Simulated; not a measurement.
MgCO3 (R-3c, No. 167) was calculated with r²SCAN (PAW).

Run with plane-wave cutoff 600 eV, 10×10×10 k mesh, scalar-relativistic PAW data made under PBE.

Computed at the level's own relaxed cell.

```xyz
10
Lattice="2.3181 1.3384 4.9829 -2.3181 1.3384 4.9829 0.0000 -2.6767 4.9829" Properties=species:S:1:pos:R:3 pbc="T T T"
Mg     0.0000     0.0000     0.0000
Mg     0.0000     0.0000     7.4744
C      0.0000     0.0000    11.2116
C      0.0000     0.0000     3.7372
O      1.6759    -0.2261     6.2287
O      0.6422    -1.5644     8.7201
O     -1.0337    -1.3384     6.2287
O     -1.6759     0.2261     8.7201
O     -0.6422     1.5644     6.2287
O      1.0337     1.3384     8.7201
```

### Question
Give the elastic tensor (Voigt notation, GPa, ions relaxed, in the Cartesian axes of the cell as printed).

### Answer

```
  268.5    76.3    60.7    20.6     0.0     0.0
   76.3   268.5    60.7   -20.6     0.0     0.0
   60.7    60.7   159.8     0.0     0.0     0.0
   20.6   -20.6     0.0    59.2     0.0     0.0
    0.0     0.0     0.0     0.0    59.2    20.6
    0.0     0.0     0.0     0.0    20.6    96.1
```

Computed values are for the static lattice.

The program is a quantum-chemistry and plane-wave code.
